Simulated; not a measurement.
ZnS under load (space group F-43m), PBE with spin-orbit coupling, rigid bands. Condition of this run: hydrostatic pressure of -2 GPa (compression positive) (the target of the relaxation). Band gap 2.09 eV, N_c = 1.97e18 cm⁻³ and N_v = 5.24e19 cm⁻³ at 300 K, conductivity masses of 0.184 mₑ (electrons) and 0.891 mₑ (holes). Take k_BT = 0.02585 eV.

Task: A film of it is 8 nm thick. Estimate the confinement energies in an infinite well.

Result: ħ²π²/(2m t²) = 0.376 eV·nm²/(m/mₑ × t²) gives 31.9 meV for electrons and 6.59 meV for holes, so the gap would widen to about 2.13 eV. Finite barriers and nonparabolic bands lower this, and with several valleys or bands the heaviest mass along the normal sets the lowest level, not this average.

Task: What thermal injection velocity √(2k_BT/πm) limits a ballistic channel?

Result: 1.25e7 cm/s for electrons and 5.70e6 cm/s for holes, a ratio of √(m_h/m_e) = 2.20, for dilute carriers.

Task: Find the intrinsic carrier density and the intrinsic Fermi level.

Result: n_i = √(N_c N_v) exp(−E_g/2k_BT) = 1.02e19 × exp(−40.42) = 2.8e1 cm⁻³. The level lies (k_BT/2) ln(N_v/N_c) = 42 meV from mid-gap (positive towards the conduction band). Each 0.1 eV added to the gap lowers n_i by a factor of 6.9.

Rigid bands with the computed gap; masses take one relaxation time for all states. Geometry: cell and atoms relaxed with PBEsol.
